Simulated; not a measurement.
Fluorite CoSi₂ was calculated with PBEsol (PAW).

Settings: plane-wave cutoff 520 eV, 22×22×22 k mesh, Fermi–Dirac smearing 0.068 eV (set by the program), no spin polarisation, scalar-relativistic PAW data made under PBE.

Computed at the level's own relaxed cell.

Hill averages of the elastic tensor: K = 194.4 GPa, G = 74.7 GPa. Volume 12.493 Å³/atom, mean atomic mass 38.368 u.

Work out the density, the sound velocities of a polycrystal and the elastic Debye temperature, and Pugh's ratio at this level.

ρ = 1.66054 × 38.368/12.493 = 5.100 g/cm³. v_l = √[(K + 4G/3)/ρ] = 7.593 km/s and v_t = √(G/ρ) = 3.827 km/s. The mean follows from 3/v_m³ = 1/v_l³ + 2/v_t³: v_m = 4.291 km/s. Θ_D = (ħ/k_B) v_m (6π²/V)^(1/3) = 76.38 K Å s/km × 4.291 × 1.6798 Å⁻¹ = 551 K, counting all atoms of the cell. K/G = 2.60, to be set beside Pugh's rough bound of 1.75 between brittle and ductile metals.
